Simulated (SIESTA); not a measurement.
Worked example: self-consistent single point of BaGa2H2 (P3m1, 5 atoms in the cell) in SIESTA.

Method: LDA PW92, numerical atomic orbitals TZDP, PseudoDojo LDA standard norm-conserving potentials (rewritten from UPF to PSML) in SIESTA 5.4.2.

```
Ba(GaH)2
1.0
    4.51261     0.00000     0.00000
   -2.25631     3.90804     0.00000
    0.00000     0.00000     4.96539
Ba Ga H
1 2 2
Cartesian
  0.00000   0.00000   0.05000
  0.00000   2.60536   2.32792
  2.25631   1.30268   2.63747
  0.00000   2.60536   0.65995
  2.25631   1.30268   4.30544
```

Reference input (self-consistent single point, DFT, LDA PW92, numerical atomic orbitals TZP, PseudoDojo LDA standard norm-conserving potentials (rewritten from UPF to PSML)): XC.functional = LDA; XC.authors = PW92; potentials = PseudoDojo LDA standard; PAO.BasisSize = TZP; PAO.EnergyShift = 0.01 Ry; MeshCutoff = 350 Ry; kgrid.MonkhorstPack = 3 3 3; OccupationFunction = FD; ElectronicTemperature = 100 meV; MaxSCFIterations = 150; SCF.Mixer.Method = Pulay; SCF.Mixer.Weight = 0.1. This run's input differs from it in these lines:

```diff
@@ -28,3 +28,3 @@
 XC.authors                   PW92
-PAO.BasisSize                TZP
+PAO.BasisSize                TZDP
 PAO.EnergyShift              0.01 Ry
```

The program printed (abridged):

```
reinit: Reading from file input.fdf

reinit: System Name: Ba(GaH)2
reinit: System Label: siesta

POLgen: Polarization orbital for state 1s
Split-norm parameter is too small, (degenerate 2nd zeta):   0.150000
stopping program

Stopping Program from Node:    0
Stopping Program from Node:    0
```

The program stopped before any SCF iteration, while generating the basis: TZDP asks for a second polarization zeta, and for hydrogen's 1s state the split-norm of 0.15 was too small to make one distinct from the first. With TZP, which has a single polarization zeta, the same input ran and converged.

The starting cell comes from a database of computed structures (which also holds hypothetical and non-ambient phases and stackings), without a prior relaxation at this level. Its lattice was rescaled by up to half a per cent. One atom was moved a little off its site on purpose.
